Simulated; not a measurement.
## GaN: pressure series

Base system: GaN in the zinc blende structure (space group F-43m, No. 216; a = 4.498 Å).

Cell and atoms are relaxed at each pressure.

The values are results of PBEsol (PAW; 420 eV plane waves; scalar-relativistic without spin-orbit coupling), not measurements.

| P (GPa) | V (Å³/atom) |
|---|---|
| -2.00 | 11.501 |
| -1.00 | 11.437 |
| 1.80 | 11.270 |
| 4.20 | 11.137 |
| 9.00 | 10.892 |
| 18.00 | 10.499 |
| 30.00 | 10.068 |
| 45.00 | 9.631 |
| 60.00 | 9.270 |

A third-order Birch–Murnaghan fit to these points gives V₀ = 11.38 Å³/atom, B₀ = 189 GPa and B₀′ = 4.3. At pressure 60 GPa the volume is 81.5 % of V₀.

Between the base and pressure 18 GPa the gap moves from 1.70 eV to 2.21 eV, a mean slope of 28 meV/GPa.

Load acts through the strain it causes; cell and atoms are relaxed under it. No phonon test of stability was made. Tetrahedral semiconductors of this kind turn to denser phases somewhere between about 1 and 50 GPa; those were not computed, so compressed cells here can lie past the real transition. This is not the structure that GaN has at room temperature and ambient pressure.
